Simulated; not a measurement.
**SiC under a change: Li interstitial (started 1.70 Å from the nearest host atom)**

Consider a 24-atom supercell of SiC (space group P6_3mc, No. 186; a = 3.0781 Å, c = 10.0762 Å) at its relaxed geometry.

Perturbation: one Li atom is added in an open site, starting 1.70 Å from the nearest host atom, atoms relaxed at fixed cell, starting from a slightly rattled geometry.

Calculations: PBEsol/PAW, spin-orbit coupling left out, earlier PAW set. Γ-centred 6×6×6 mesh, Fermi–Dirac width 0.01 eV.

| quantity | base | changed | shift |
|---|---|---|---|
| pressure | 0.0 GPa | 4.8 GPa | +4.8 GPa |
| gap of the supercell | 2.12 eV | zero | – |
| total moment of the cell | – | 0.0 μB | – |
| final site of the added atom | – | 4 Si at 2.04–2.06 Å and 6 C at 2.10–2.17 Å | – |

Other magnetic orders, which the real material may have, were not ruled out. In so small a cell the defect repeats every few ångströms: this is an ordered compound, not a dilute defect. A case with no gap was solved on a k-mesh chosen for an insulator, which is coarse for it. Starting moments died away, wholly or in part, for Li interstitial (started 1.70 Å from the nearest host atom); another magnetic solution may exist. The defect cell is spin-polarised and ends with 0.0 μB.
